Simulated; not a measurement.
CdTe with two functionals, biaxial strain +0.79 %, plane normal [110], relaxed out of plane

Take CdTe in the zinc blende structure (space group F-43m, No. 216; a = 6.618 Å) as the base. Axes: x, y, z lie along the cube axes.

(Cell as relaxed with PBE.)

Levels (PAW): PBE (420 eV, no SOC); r2SCAN (500 eV, scalar-relativistic without spin-orbit coupling).

Each level relaxes its own structure.

| base | PBE | r2SCAN |
|---|---|---|
| volume per atom | 36.23 Å³ | 35.25 Å³ |
| lattice parameter a | 6.618 Å | 6.558 Å |
| band gap | 0.59 eV | 1.17 eV |

One thing is altered: tensile biaxial strain of 0.79 % in the plane normal to [110], as in epitaxy on a mismatched substrate; the out-of-plane cell vector and the atoms relax.

| quantity | PBE | r2SCAN |
|---|---|---|
| out-of-plane strain | -0.65 % | -0.70 % |
| band gap | 0.52 eV | 1.09 eV |
| gap character | direct at Γ | direct at Γ |

PBE's out-of-plane strain lies 0.05 % above r2SCAN's; PBE's band gap lies 0.57 eV below r2SCAN's; the two agree on the gap character. Neither level is exact; r2SCAN is the comparison here, not a measurement.

A biaxial case was relaxed in a doubled cell and then solved in the primitive one. Spin-orbit coupling, missing from the scalar runs, can matter with Te. No phonon test of stability was made. Labels are those of the standard path for the cell's own space group.
